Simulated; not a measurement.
The slab is Si(111) 1x1 surface, 6 top atoms, 3 bilayers, bottom bilayer H-capped and fixed, every top atom capped by H; cell 11.5 x 6.6 Å; one H replaced by OH; about 9 Å thick over its heavy atoms, 18 atoms held. Computed with PBE-D3(BJ) (plane waves to 420 eV, PAW). k mesh 1 x 2 x 1. The slab states were run without spin polarisation. No spin-orbit coupling. A thicker slab, a larger cell or a denser mesh can move such energies by a tenth of an eV or more. No zero-point or entropy terms are included. Relaxed states are local minima reached from one prepared geometry each.

End state of this step: HfCl4 exchanges a ligand with a surface O-H group and HCl forms. Atoms near the product:

| atom | x (Å) | y (Å) | z (Å) |
|---|---|---|---|
| H(14) | 11.520 | 6.658 | 11.026 |
| H(45) | 7.611 | 6.633 | 11.000 |
| H(46) | 9.568 | 10.031 | 11.017 |
| H(48) | 8.695 | 6.697 | 13.386 |
| Hf(a0) | 5.715 | 3.416 | 13.032 |
| Cl(a1) | 3.765 | 4.548 | 13.589 |
| Cl(a2) | 7.607 | 4.548 | 13.838 |
| Cl(a3) | 9.393 | 7.768 | 13.161 |
| Cl(a4) | 5.578 | 1.229 | 13.812 |

Problem. What energy does it take to move HCl into the gas, one a cell, with the surface relaxed behind it, and what are its closest contacts before it leaves?

Solution. 0.27 eV. Its closest contact to the surface is H(48) to Cl(a2) at 2.45 Å; the Cl–H···Cl line is nearly straight, so HCl is held as a whole molecule by a weak hydrogen bond to a chlorine ligand on Hf.
